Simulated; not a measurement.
## Carrier properties of SrO under load (space group R-3m)

Data:

```xyz
2
Lattice="0.0775 2.5696 2.5696 2.5696 0.0775 2.5696 2.5696 2.5696 0.0775" Properties=species:S:1:pos:R:3 pbc="T T T"
Sr     0.0000     0.0000     0.0000
O      2.6084     2.6084     2.6084
```

Method: PBE, rigid bands (plane waves, PAW, scalar-relativistic). Condition of this run: biaxial stress in (111) of 5.4 GPa (compression positive) (the target of the relaxation). How the cell was made: cell and atoms relaxed with PBEsol, then loaded as said.

band gap: 3.24 eV
electron conductivity mass (300 K, dilute): 0.51 mₑ
hole conductivity mass (300 K, dilute): 1.44 mₑ
effective density of states N_c (300 K): 3.4e19 cm⁻³
effective density of states N_v (300 K): 1.8e20 cm⁻³
density-of-states mass, electrons: 1.22 mₑ
density-of-states mass, holes: 3.7 mₑ
Seebeck coefficient, n-type 1e19 cm⁻³, 300 K: -319 μV/K
best n-type power factor at 300 K for τ = 10 fs (best axis; densities from 1e16 to 1e21 cm⁻³ tried, whether or not they can be reached): 10.7 μW/(cm·K²) at 1e20 cm⁻³
Seebeck coefficient, p-type 1e19 cm⁻³, 300 K: 522 μV/K

Rigid bands; masses and Seebeck coefficients take one relaxation time τ for all states and one kind of carrier; polarons and phonon drag are left out. Spin-orbit coupling is left out; where it splits the top of the valence band, N_v and the p-type Seebeck coefficient come out somewhat high without it. Geometry: cell and atoms relaxed with PBEsol.
